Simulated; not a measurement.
# ZrS2, response to strain

Start from ZrS2 in the CdI2 type structure (space group P-3m1, No. 164; layered, stacked along the Cartesian z axis).

```
ZrS2
1.0
    3.57808     0.00000     0.00000
   -1.78904     3.09871     0.00000
    0.00000     0.00000     5.54013
Zr S
1 2
Direct
  0.00000   0.00000   0.00000
  0.33333   0.66667   0.26473
  0.66667   0.33333   0.73527
```

Cartesian axes are those of the cell as printed.

Strains are applied to the cell and any free atomic positions relax.

Computed with Kohn–Sham DFT with the PBEsol-D3(BJ) functional, run with PAW and 420 eV plane waves, scalar-relativistic without spin-orbit coupling.

Candidates:
(a) uniaxial strain ε_zz = −1.50 %
(b) uniaxial strain ε_zz = −2.50 %
(c) uniaxial strain ε_zz = −1.00 %

Notes on the quantities. energy relative to the base: free energy F.

Question: Order them by energy relative to the base, highest first.

Answer: (b) uniaxial strain ε_zz = −2.50 % (+3.2 meV/atom), (a) uniaxial strain ε_zz = −1.50 % (+1.1 meV/atom), (c) uniaxial strain ε_zz = −1.00 % (+0.5 meV/atom)

No phonon test of stability was made.
